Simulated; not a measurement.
**SrHfN2 (R-3m, No. 166; start mp-9383)**

Method: PBE0 form with 50 % exact exchange (PAW).

Run with plane-wave cutoff 460 eV, 8×8×8 k mesh, Fermi–Dirac smearing 0.01 eV, scalar-relativistic PAW data made under PBE.

Cell (relaxed with PBEsol):

```
HfSrN2
1.0
    1.65982     0.95830     5.86088
   -1.65982     0.95830     5.86088
    0.00000    -1.91660     5.86088
Sr Hf N
1 1 2
Direct
  0.00000   0.00000   0.00000
  0.50000   0.50000   0.50000
  0.23313   0.23313   0.23313
  0.76687   0.76687   0.76687
```

- band gap = 3.58 eV (on the SCF k mesh)
- smallest direct gap on the k points sampled = 4.33 eV
- Γ–Γ gap = 6.19 eV

Note: cell and atoms aren't relaxed at this level (largest force 0.07 eV/Å, pressure 0.5 GPa).

Spin–orbit coupling is not included.

Static lattice: no zero-point or thermal effects.

Computing time: around 8 core-minutes (rough).

A start named mp-… is a Materials Project structure, which can be a computed phase never made.

The program is a code for electronic structure.
